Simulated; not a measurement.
## What uniaxial strain ε_zz = −2.00 % does to SnSe2

Start from SnSe₂ in the CdI2 type structure (space group P-3m1, No. 164; a = 3.794 Å, c = 5.744 Å; layered, stacked along the Cartesian z axis). Axes: x lies along a and z along c of the hexagonal cell.

The change: the cell is compressed by 2.00 % along z with no lateral relaxation, atoms relaxed at fixed cell.

Method: PBEsol-D3(BJ) (PAW, spin-orbit coupling left out). k-mesh 10×10×6 (Γ-centred); smearing 0.05 eV (Fermi–Dirac).

* **Volume per atom**: 23.39 Å³ (base 23.86 Å³)
* **Space group**: P-3m1 (No. 164) (base P-3m1 (No. 164))
* **Energy relative to the base (free energy F)**: +1.4 meV/atom
* **Band gap**: zero (base zero)
* **Stress (xx, yy, zz, yz, xz, xy; compression positive)**: (0.7, 0.7, 0.9, 0.0, 0.0, 0.0) GPa (rough)

A case with no gap was solved on a k-mesh chosen for an insulator, which is coarse for it. Without a gap, meshes like the base's 10×10×6 leave anisotropic stresses uncertain by several tenths of a GPa, and small strain energies with them. Stability against distortions was not tested. The final runs are not spin-polarised. Gaps under 0.05 eV, about the width of the smearing, are given as zero. The base cell is the one relaxed at this level, and its c axis is clearly shorter than the measured one. Real SnSe2 is a semiconductor, so the zero gap here is a miss of this calculation, not a property of the material.
